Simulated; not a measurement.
Input:

```
CELL_PARAMETERS angstrom
      2.53060    -0.00025     0.02588
     -1.26551     2.17025    -0.01316
      0.06754    -0.00065     6.42273
ATOMIC_POSITIONS crystal
  B  0.33443 0.66890 0.24994
  B  0.66557 0.33110 0.75006
  N  0.33165 0.66321 0.75006
  N  0.66835 0.33679 0.24994
```

No spin polarisation.

Level of theory: r2SCAN+rVV10, PAW, cutoff 500 eV, scalar-relativistic without spin-orbit coupling. Settings: 15×15×5 k-points, 0.05 eV Fermi–Dirac smearing.

Predict the gap character and pressure.


* **Gap character**: indirect, k = (0.267, 1/3, 0) in the run's primitive reciprocal basis → k = (−1/2, 1/2, 0), an M-type point of the unstrained hexagonal zone
* **Pressure (mean of the normal stresses, compression positive)**: -50.0 kbar

The cells carry an imposed strain or load. Whether these cells are dynamically stable was not tested. The cell was made from BN in the h-BN type structure (space group P6_3/mmc, No. 194; layered, stacked along the Cartesian z axis) by this change: strain tensor (xx, yy, zz, yz, xz, xy) = (+1.20, +0.21, −1.58, −0.01, +1.04, −0.01) %.
